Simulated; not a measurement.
Results of PBEsol (plane waves, PAW) for YOF (P4/nmm, No. 129, 6 atoms in the cell; start mp-10219).

Settings: plane-wave cutoff 520 eV, 10×10×6 k mesh (along the axes of the cell as run), Fermi–Dirac smearing 0.01 eV, scalar-relativistic PAW data made under PBE.

Cell (relaxed at this level):

```xyz
6
Lattice="3.8110 0.0000 0.0000 0.0000 3.8110 0.0000 0.0000 0.0000 5.4214" Properties=species:S:1:pos:R:3 pbc="T T T"
Y      1.9055     0.0000     3.8563
Y      0.0000     1.9055     1.5651
O      0.0000     0.0000     2.7107
O      1.9055     1.9055     2.7107
F      1.9055     1.9055     0.0000
F      0.0000     0.0000     0.0000
```

**Question.** Predict the band gap and bulk modulus B0.

**Answer.** 
- band gap = 5.04 eV (on the SCF k mesh)
- bulk modulus B0 = 135 GPa

Note: the relaxation could not lower the start's symmetry, so the cell can be a saddle point above a distorted one; the bulk modulus is −V dP/dV from two relaxed cells at ±2 % in volume.

Spin–orbit coupling is not included.

Computed values are for the static lattice.

It cost around 30 core-seconds (rough) of CPU time.

A start named mp-… is a Materials Project structure, which need not be a measured phase.
